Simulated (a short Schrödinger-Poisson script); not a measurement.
Stack: symmetric double-gate stack, Al2O3 on p-type Si(110), at 300 K.

```tsv
layer	material	thickness (nm)	Na (cm⁻³)
1	Al2O3	1.7	-
2	Si	2	7e16
3	Al2O3	1.7	-
```

The device is made up for the run: typed textbook-type constants, with dimensions and the other settings drawn at random. Al2O3: permittivity 9, conduction-band edge (eV) 2.7, gap (eV) 6.8, electron mass (mₑ) 0.3. Si: permittivity 11.7, conduction-band edge (eV) 0, gap (eV) 1.124, Nv at 300 K (cm⁻³) 3.1e19.

Channel valleys (confinement mass, in-plane density-of-states mass, number): Δ4 0.315, 0.324, 4; Δ2 0.19, 0.417, 2. At the gates, both at one voltage, the conduction-band edge of layer 1 lies 3.2 eV − eVg above the Fermi level of the channel. Gaps are held at their typed values at every temperature. Mesh 0.03 nm at interfaces.

Solved with a short Schrödinger-Poisson script written for these runs: 1D Poisson equation in equilibrium, electrons quantum, Hartree (BenDaniel-Duke, 12 states a valley, the channel's in-plane mass for all, wave functions ending at the dielectric), parabolic valleys, classical holes, full ionisation, no traps, pinning or gate leakage.

The same stack at other levels of the model or other numerical settings:

| run | sheet density of all electrons at Vg = 1.2 V (cm⁻²) | sheet density of all electrons at Vg = 0.6 V (cm⁻²) | capacitance of both gates at Vg = 1.2 V (μF/cm²) | gate voltage at 1e11 electrons/cm² (V) | rough cost against the base |
|---|---|---|---|---|---|
| base | 1.75e13 | 6.40e9 | 6.63 | 0.67 | about 1 |
| electrons treated as classical, Boltzmann | 3.53e13 | 5.19e12 | 8.61 | 0.40 | 0.1 |
| electrons treated as classical, Fermi-Dirac | 3.14e13 | 4.84e12 | 7.49 | 0.40 | 0.2 |
| mesh six times as coarse | 1.75e13 | 6.73e9 | 6.62 | 0.67 | 0.5 |
| one subband a valley | 1.75e13 | 6.40e9 | 6.63 | 0.67 | 0.6 |

The classical rows ignore confinement, and Boltzmann statistics overrate the density once the band edge passes the Fermi level.
